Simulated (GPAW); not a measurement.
A short convergence ladder for CsCl (Pm-3m, 2 atoms in the cell)

```
CsCl
1.0
    4.14060     0.00000     0.00000
    0.00000     4.14060     0.00000
    0.00000     0.00000     4.14060
Cs Cl
1 1
Cartesian
  0.00000   0.00000   0.00000
  2.07030   2.07030   2.07030
```

Base method: PBE, GPAW PAW datasets PBE (gpaw-data 1.0.1) (plane waves; GPAW).

Base settings: mode = pw; ecut = 550 eV; xc = PBE; kpts = 5 5 5; mesh shift (steps) = 0 0 0; occupations.name = fermi-dirac; occupations.width = 0.02 eV; nbands = -6; convergence.forces = 0.001 eV/Å; convergence.bands = -4.

**The force threshold of a relaxation**

On CsCl (P4mm, 2 atoms in the cell): one atom moved by 0.15 angstrom.

In this ladder: convergence.density = 1e-05 e/electron; optimizer = LBFGS.

The mesh stays at the base's, so the ladder's end is converged at best in this setting alone.

Only quantities that move along the ladder and can be compared are tabulated.

| fmax | free energy less the last step's (meV/atom) | largest force left (eV/Å) | relaxation steps |
|---|---|---|---|
| 0.2 eV/Å | 4.52 | 0.1208 | 0 |
| 0.05 eV/Å | 0.00 | 0.0003 | 2 |
| 0.02 eV/Å | 0.00 | 0.0003 | 2 |
| 0.005 eV/Å | 0.00 | 0.0003 | 2 |
| 0.001 eV/Å | 0.00 | 0.0003 | 2 |

Coarsest fmax that holds the free energy within 1 meV/atom of the last step, with all finer ones: 0.05 eV/Å; the step before is off by 4.5 meV/atom.

Coarsest fmax that holds the largest force left within 0.02 eV/Å of the last step, with all finer ones: 0.05 eV/Å; the step before is off by 0.12 eV/Å.

On the base run: the starting cell has typed, rounded lattice constants, without a prior relaxation at this level. Its lattice was rescaled by up to half a per cent.
